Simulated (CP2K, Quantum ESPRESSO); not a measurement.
A Quantum ESPRESSO input for a self-consistent single point of NbRu (P1, 2 atoms in the cell) (DFT, PBEsol, plane waves, GBRV 1.5 ultrasoft (PBESOL) pseudopotentials):

```fortran
&CONTROL
   calculation = 'scf'
   prefix = 'NbRu'
   outdir = './tmp/'
   pseudo_dir = './'
   tprnfor = .true.
   tstress = .true.
/
&SYSTEM
   ibrav = 0
   nat = 2
   ntyp = 2
   ecutwfc = 40
   ecutrho = 320
   occupations = 'smearing'
   smearing = 'fd'
   degauss = 0.0073499
/
&ELECTRONS
   conv_thr = 1.0d-9
   mixing_beta = 0.4
/
ATOMIC_SPECIES
Nb    92.9064  nb_pbesol_v1.uspp.F.UPF
Ru   101.0700  ru_pbesol_v1.2.uspp.F.UPF
ATOMIC_POSITIONS {crystal}
Nb    0.00173400    0.00592400   -0.00277300
Ru    0.49826600    0.49407600    0.50277300
K_POINTS {automatic}
8 8 7  0 0 0
CELL_PARAMETERS {angstrom}
   2.99240100     0.00000000     0.00000000
   0.00000000     2.99240100     0.00000000
   0.00000000     0.00000000     3.35652000
```

Task: Translate this input to CP2K.

Result: This is the input that was run; spellings and numerical settings could be chosen otherwise.

```
&GLOBAL
  PROJECT bulk
  RUN_TYPE ENERGY_FORCE
  PRINT_LEVEL LOW
&END GLOBAL
&FORCE_EVAL
  METHOD Quickstep
  STRESS_TENSOR ANALYTICAL
  &DFT
    BASIS_SET_FILE_NAME BASIS_MOLOPT
    POTENTIAL_FILE_NAME GTH_POTENTIALS
    &QS
      METHOD GPW
      EPS_DEFAULT 1E-10
    &END QS
    &MGRID
      CUTOFF 500
      REL_CUTOFF 60
      NGRIDS 5
    &END MGRID
    &SCF
      SCF_GUESS ATOMIC
      EPS_SCF 1E-6
      MAX_SCF 100
      ADDED_MOS 6
      &DIAGONALIZATION
        ALGORITHM STANDARD
      &END DIAGONALIZATION
      &MIXING
        METHOD BROYDEN_MIXING
        ALPHA 0.3
        NBUFFER 12
        BETA 1
      &END MIXING
      &SMEAR ON
        METHOD FERMI_DIRAC
        ELECTRONIC_TEMPERATURE [K] 1160.45
      &END SMEAR
    &END SCF
    &KPOINTS
      SCHEME MONKHORST-PACK 8 8 7
      GAMMA_CENTERED T
    &END KPOINTS
    &XC
      &XC_FUNCTIONAL
        &PBE
          PARAMETRIZATION PBESOL
        &END PBE
      &END XC_FUNCTIONAL
    &END XC
    &PRINT
      &MO
        EIGENVALUES T
        OCCUPATION_NUMBERS T
        NDIGITS 8
        FILENAME mo
        &EACH
          QS_SCF 0
        &END EACH
        ADD_LAST NUMERIC
      &END MO
      &MULLIKEN OFF
      &END MULLIKEN
    &END PRINT
  &END DFT
  &SUBSYS
    &CELL
      ABC 2.99240100 2.99240100 3.35652000
      ALPHA_BETA_GAMMA 90.00000000 90.00000000 90.00000000
      PERIODIC XYZ
    &END CELL
    &COORD
      SCALED
      Nb       0.00173400     0.00592400    -0.00277300
      Ru       0.49826600     0.49407600     0.50277300
    &END COORD
    &KIND Nb
      BASIS_SET DZVP-MOLOPT-SR-GTH-q13
      POTENTIAL GTH-PBE-q13
    &END KIND
    &KIND Ru
      BASIS_SET DZVP-MOLOPT-SR-GTH-q16
      POTENTIAL GTH-PBE-q16
    &END KIND
  &END SUBSYS
  &PRINT
    &FORCES ON
    &END FORCES
    &STRESS_TENSOR ON
    &END STRESS_TENSOR
  &END PRINT
&END FORCE_EVAL
```

Basis, cutoffs, solver keys and any potentials are the target program's own. This input uses DFT PBEsol, GPW, DZVP-MOLOPT-SR-GTH basis, GTH-PBE potentials (GTH_POTENTIALS).

The starting cell comes from a database of computed structures (which also holds hypothetical and non-ambient phases and stackings), without a prior relaxation at this level. Its atoms were displaced at random from the sites of space group no. 123. For this run, on top of that: lattice scaled by 0.98.
